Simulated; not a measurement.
A structure of SnSe2 on PtSe2 (PtSe2 octahedral (1T); SnSe2 octahedral (1T); layers strained to one cell) off equilibrium:

```xyz
6
Lattice="3.7067 0.0000 0.0000 -1.8534 3.2101 0.0000 0.0000 0.0000 26.9000" Properties=species:S:1:pos:R:3 pbc="T T T"
Se     1.8534     1.0700     9.0000
Pt     0.0000     0.0000    10.3100
Se     0.0000     2.1401    11.6200
Se     1.8534     1.0700    14.7200
Sn     0.0000     0.0000    16.3100
Se     0.0000     2.1401    17.9000
```

All values below come from PBE+D3(BJ) (plane waves to 420 eV, PAW). No spin–orbit coupling. Its k-point mesh 9×9×1, Fermi–Dirac width 0.01 eV. A dipole correction is on.

Q: What forces act on the atoms (eV/Å, in the order given)?

A: 
```tsv
atom	Fx	Fy	Fz
Se1	0.000	0.000	-0.188
Pt2	0.000	0.000	0.120
Se3	0.000	0.000	0.173
Se4	0.000	0.000	-0.615
Sn5	0.000	0.000	-0.019
Se6	0.000	0.000	0.529
```
